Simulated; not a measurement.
Given:

```yaml
crystal:
  lattice:
    - [0.05748, 2.76408, 2.76408]
    - [2.76408, 0.05748, 2.76408]
    - [2.76408, 2.76408, 0.05748]
  atoms:
    - { symbol: Ga, position: [0.00131, 0.00131, 0.00131] }
    - { symbol: P, position: [0.24869, 0.24869, 0.24869] }
```

The numbers are results of r2SCAN with spin-orbit coupling, rigid bands (plane waves, PAW), not measurements. Condition of this run: uniaxial stress along [111] of -4.2 GPa (compression positive) (the target of the relaxation). Geometry: cell and atoms relaxed with PBEsol, then loaded as said.

**Question.** Predict the electron conductivity mass (n e² τ/σ) at 300 K for dilute carriers, with σ the diagonal element σxx along a cubic axis.

**Answer.** 0.36 mₑ. The stress makes the mass depend on direction: it is lighter along [111] and heavier across it.

**Question.** What conductivity effective mass do dilute holes have at 300 K, again from σxx?

**Answer.** 0.42 mₑ. Here the order is reversed: holes are heavier along [111] and lighter across it.

**Question.** And the band gap?

**Answer.** 1.70 eV at this level; semilocal functionals usually fall short of the measured gap.

Rigid bands, one relaxation time for all states, no polarons. Geometry: cell and atoms relaxed with PBEsol.
